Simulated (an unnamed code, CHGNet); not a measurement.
For SrO2 (I4/mmm, No. 139; cell taken from a computed entry), the machine-learned potential CHGNet-r²SCAN (trained on r²SCAN data) gives:

```
Item                             Result
------------------------------  -------
equilibrium lattice constant a  3.557 Å
c axis length                   6.624 Å
```

**Question.** What does r²SCAN (plane waves, PAW; the unnamed code) give for the same quantities?

**Answer.** 
- lattice constant a: 3.538 Å (decreases by 0.5 %)
- lattice parameter c: 6.673 Å (rises by 0.7 %)

Changes are worked out from the printed values.

Unless a cell is named, each level is at its own relaxed cell (CHGNet-r²SCAN 13.97, r²SCAN 13.92 Å³/atom).

Caveats: the relaxation could not lower the start's symmetry, so the cell can be a saddle point above a distorted one (CHGNet-r²SCAN, r²SCAN). The unnamed code's density-functional and Hartree–Fock values are scalar-relativistic unless marked +SOC, with PAW data made under PBE.
